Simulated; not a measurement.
# What biaxial strain +1.50 %, plane normal [001], relaxed out of plane does to ScCuO2

Start from ScCuO2 (space group P6_3/mmc, No. 194; a = 3.2029 Å, c = 11.2843 Å). Axes: x lies along a and z along c of the hexagonal cell.

Now apply this change: tensile biaxial strain of 1.50 % in the plane normal to [001], as in epitaxy on a mismatched substrate; the out-of-plane cell vector and the atoms relax.

Level of theory: plane-wave PAW DFT at the PBEsol level (unnamed code 420 eV), scalar-relativistic without spin-orbit coupling. k-mesh 12×12×3 (Γ-centred); smearing 0.05 eV (Fermi–Dirac).

The volume per atom goes up by 0.27 Å³ to 12.80 Å³ and the space group stays P6_3/mmc (No. 194). The pressure (mean of the normal stresses, compression positive) goes from zero to -2.18 GPa and the band gap goes up by 0.03 eV (2.33 eV → 2.36 eV). The gap character is still direct at M and the width of the top valence band drops by 0.05 eV (0.60 eV → 0.55 eV). The out-of-plane strain amounts to -0.83 % and the ratio −ε⊥/ε∥ comes out as 0.56. The mean in-plane stress (compression positive) comes out as -3.3 GPa.

Whether these cells are dynamically stable was not tested. No Hubbard U is applied. The final runs are not spin-polarised.
